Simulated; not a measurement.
## Convergence series on CsPbBr₃ (Pm-3m, 5 atoms in the cell)

```yaml
crystal:
  lattice:
    - [5.91234, 0.00000, 0.00000]
    - [0.00000, 5.91234, 0.00000]
    - [0.00000, 0.00000, 5.91234]
  atoms:
    - { symbol: Cs, position: [0.00000, 0.00000, 0.00000] }
    - { symbol: Pb, position: [0.50000, 0.50000, 0.50000] }
    - { symbol: Br, position: [0.50000, 0.50000, 0.00000] }
    - { symbol: Br, position: [0.00000, 0.50000, 0.50000] }
    - { symbol: Br, position: [0.50000, 0.00000, 0.50000] }
```

Method: HSE06, default PAW files made with PBE (plane waves).

The starting cell comes from a database of computed structures (which also holds hypothetical and non-ambient phases and stackings), without a prior relaxation at this level. Its lattice was rescaled by a random factor within 2.5 % of one. The program's pressure includes its estimate of the finite-basis (Pulay) stress. A gap is left out here, as mesh or smearing make it unsure.

Held fixed: basis.ecutwfc = 420 eV; hamiltonian.xc = hse06; hamiltonian.pseudopotentials = {kind: paw} (the program's default PAW files); scf.occupations.method = fixed.

ΔF is the free energy per atom less that of the last row (4 4 4).

```json
[
 {"kpoints.mp_grid.grid": "1 1 1", "ΔF (meV/atom)": "-744.1", "pressure (GPa)": "-2.58", "k-points": "1", "iterations": "13"},
 {"kpoints.mp_grid.grid": "2 2 2", "ΔF (meV/atom)": "117.8", "pressure (GPa)": "1.77", "k-points": "4", "iterations": "14"},
 {"kpoints.mp_grid.grid": "3 3 3", "ΔF (meV/atom)": "-26.8", "pressure (GPa)": "0.25", "k-points": "4", "iterations": "11"},
 {"kpoints.mp_grid.grid": "4 4 4", "ΔF (meV/atom)": "0.00", "pressure (GPa)": "0.63", "k-points": "10", "iterations": "11"}
]
```

Pressure within 0.5 GPa of the last row: from kpoints.mp_grid.grid = 3 3 3 on; the one before it is off by 1.1 GPa. Only the last setting checks this, so the series should go further.

Energy within 10 meV/atom of the last row: only the last setting itself: the one before it still differs by 27 meV/atom, so the series does not show convergence to this tolerance.

Keys are those of the program.
